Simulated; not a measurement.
**YN: transverse stress against strain**

YN (rock salt, Fm-3m, 14.667 Å³/atom and stress up to 0.01 GPa in the relaxed cell, cube axes along x, y and z) under a strain ε along a cube axis (axis z), the other axes held. r2SCAN in a plane-wave DFT program (PAW, default set), 500 eV, 12×12×12 Γ-centred mesh, Fermi-Dirac smearing 0.05 eV; ions are relaxed, or left where forces stay under 0.02 eV/Å, within the symmetry of each cell. Stress is positive for a compressed cell.

Here s stands for strain and y for stress xx.

```
strain (%)  stress xx (GPa)
----------  ---------------
-3.00                     ?
-1.50                  1.34
-1.00                  0.88
-0.50                  0.44
0.00                   0.00
0.50                  -0.43
1.00                  -0.85
1.50                  -1.26
```

Using a straight line, estimate the missing y at s = -3.00 from the other rows, showing the fit.

Means: s 0, y 0.017. About the means, the sum of products is -6.0650 and the sum of squares of s is 7.0000; the slope is their ratio. Least squares gives y = 0.017 - 0.8664·s. Residuals (row less fit): 0.023, -0.003, -0.010, -0.017, -0.014, -0.001, 0.023; standard error 0.018 (degrees of freedom: 5). The slope gives the elastic constant C12 = 86.6 ± 0.7 GPa (± standard error of the fit, which holds the terms cut off). At the withheld row, y = 0.017 - 0.8664 × (-3.0) = 2.616 GPa. The calculation gives 2.76 GPa, 0.144 GPa above the prediction (3.6 % of the range of y in the table). The row lies outside the fitted rows, so this is an extrapolation. From the scatter of the fitted rows alone, a prediction at this place has a standard error of 0.028 GPa, so the miss is 5.1 times that.

A polynomial of degree 2 through the 12 other runs of the series gives 2.76 there, so most of the miss is curvature that the fit leaves out. Rows are the converged runs of the series near zero and its far end; series whose fitted rows scatter by over a few per cent of the range, as at a crossing or softening among them, aren't shown in this form, nor equations of state whose B0' disagrees with the runs' pressures. Most that stay on the fit to the last digits aren't either.
